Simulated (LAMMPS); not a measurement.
Simulation of Ni (fcc), solid and liquid side by side in a cell of 3024 atoms at 5 GPa.

Level of theory: classical MD, pair style eam/alloy, file CuNi.eam.alloy; code LAMMPS.

Starting crystal:

Ni is taken in the cubic space group Fm-3m (No. 225), the fcc (Cu type) structure, Pearson symbol cF4. Lattice parameters: a = b = c = 3.5200 Å, α = β = γ = 90.00°. Ni on 4a has 12 Ni at 2.489 Å (cuboctahedral). (Neighbours: up to the widest gap in distance over summed covalent radii, below 1.35, at either atom.)

Q: Predict the entropy of fusion, the limit of superheating of the perfect crystal, the volume of the solid at the melting point.

A: entropy of fusion: 1.1 kB/atom; limit of superheating of the perfect crystal: 2200 K; volume of the solid at the melting point: 11.49 Å³/atom.

Caution: the error of the potential's melting point is set to 1 % at least, a picked allowance for cell size and run length.
